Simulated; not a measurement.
Start of a relaxation of ZnO-ML on MoS2 (MoS2 trigonal-prismatic (1H); with S of the lower layer towards O/Zn of the upper; ZnO-ML a predicted or substrate-bound sheet, here free; layers strained to one cell):

```xyz
5
Lattice="3.1540 0.0000 0.0000 -1.5770 2.7314 0.0000 0.0000 0.0000 24.4700" Properties=species:S:1:pos:R:3 pbc="T T T"
S      1.5770     0.9105     9.0000
Mo     0.0000     1.8210    10.5600
S      1.5770     0.9105    12.1200
Zn     0.0000     0.0000    15.4700
O      1.5770     0.9105    15.4700
```

All values below come from PBE (plane waves to 420 eV, PAW). Scalar-relativistic, without spin–orbit coupling; the runs are not spin-polarised. Its k-point mesh 12×12×1, Fermi–Dirac width 0.01 eV. A dipole correction is on.

Without a dispersion term the force test is met over a range of spacings. Held fixed: the whole cell; free forces relaxed under 0.012 eV/Å.

**Question.** What does it relax into, and how much energy is released?

**Answer.** The energy falls by 0.040 eV, and the end has space group P3m1, which the start had and the run cannot lower; the largest move of an atom within the cell is 0.611 Å (O5).

```xyz
5
Lattice="3.1540 0.0000 0.0000 -1.5770 2.7314 0.0000 0.0000 0.0000 24.4700" Properties=species:S:1:pos:R:3 pbc="T T T"
S      1.5770     0.9105     8.5802
Mo     0.0000     1.8210    10.1532
S      1.5770     0.9105    11.7263
Zn     0.0000     0.0000    16.0790
O      1.5770     0.9105    16.0813
```
